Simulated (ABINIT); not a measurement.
**σxx against uniaxial strain in zinc-blende BAs (space group 216): C11 (ABINIT, LDA)**

```xyz
2
Lattice="0.0000 2.3660 2.3660 2.3306 0.0000 2.3660 2.3306 2.3660 0.0000" Properties=species:S:1:pos:R:3 pbc="T T T"
B      0.0000     0.0000     0.0000
As     3.4958     3.5491     3.5491
```

Level of theory: LDA (PW92), norm-conserving pseudopotentials (PseudoDojo nc-sr-04 LDA standard) (plane waves; ABINIT 10.0.3). Settings: pseudos = [B.upf, As.upf]; ecut = 104 Ry; ixc = 7; occopt = 3; tsmear = 0.00036749 Ha; ngkpt = 14 14 14; nshiftk = 1; shiftk = 0 0 0; potentials = PseudoDojo nc-sr-04 LDA standard; nband = 14; kptopt = 1; nstep = 80; tolvrs = 1e-12. The cell above is the first row's. The rows stretch one cube axis (x) by the strain ε and hold the other two. Stress is positive in tension. In all rows fractional positions and the k mesh are held.

| ε (%) | σxx (GPa) |
|---|---|
| -1.5 | -4.41 |
| -1.0 | -2.92 |
| -0.5 | -1.44 |
| 0.0 | 0.01 |
| 0.5 | 1.45 |
| 1.0 | 2.87 |
| 1.5 | 4.28 |
| 2.0 | ? |

Q: Fit σxx against ε with a parabola, and predict the withheld value at ε = 2.0.

A: Least squares gives σxx = 0.011 + 2.8957·ε - 0.0343·ε². Residuals (row less fit): 0.000, -0.001, 0.005, -0.001, 0.000, -0.002, 0.003; standard error 0.003 (degrees of freedom: 4). The slope at ε = 0, 2.8957 GPa per cent, gives C11 ≈ 100 × 2.8957 = 290 GPa, for the static lattice. At the withheld row, σxx = 0.011 + 2.8957 × 2.0 - 0.0343 × 2.0² = 5.665 GPa. The calculation gives 5.67 GPa, which the fit meets to the printed digits. The row lies outside the fitted rows, so this is an extrapolation. From the scatter of the fitted rows alone, a prediction at this place has a standard error of 0.006 GPa, so the miss is 0.8 times that.

Carrying the step between the two nearest rows on in a straight line would have given 5.69, off by 0.02; series whose last step already gives the withheld value aren't shown. The reference cell has the volume at which an earlier scan in this program and functional put its minimum by a fit. The runs keep the symmetry of the cell, so they don't test it for distortions. The unstrained cell stands at a pressure of -0.01 GPa, and the constants belong to that pressure. By symmetry this strain leaves no force on the atoms; the largest in the rows is 0.000 eV/Å. Cutoffs and mesh are single choices, not tested for convergence of this quantity. Series with a scatter that would blur these digits, or in which a gap closes, are not shown. Strain series were run only where this level's volume lies within 10 % of a first guess from the measured size.
